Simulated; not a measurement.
ZnTe (I-4m2), PBEsol with spin-orbit coupling, rigid bands: Condition of this run: uniaxial stress zz = -2 GPa (compression positive) (the target of the relaxation). band gap 0.80 eV, N_c = 5.40e17 cm⁻³ and N_v = 3.39e18 cm⁻³ at 300 K, conductivity masses along x (a = (0.00, 2.99, 3.16) Å; b = (2.99, 0.00, 3.16) Å; c = (2.99, 2.99, 0.00) Å) of 0.0808 mₑ (electrons) and 0.251 mₑ (holes). Take k_BT = 0.02585 eV.

Problem. What thermal injection velocity √(2k_BT/πm) limits a ballistic channel along the direction named?

Solution. 1.89e7 cm/s for electrons and 1.07e7 cm/s for holes, a ratio of √(m_h/m_e) = 1.76, for dilute carriers.

Problem. Find the intrinsic carrier density and the intrinsic Fermi level.

Solution. n_i = √(N_c N_v) exp(−E_g/2k_BT) = 1.35e18 × exp(−15.47) = 2.6e11 cm⁻³. The level lies (k_BT/2) ln(N_v/N_c) = 24 meV from mid-gap (positive towards the conduction band). Each 0.1 eV added to the gap lowers n_i by a factor of 6.9.

Rigid, parabolic bands with the computed gap; masses take one relaxation time for all states.
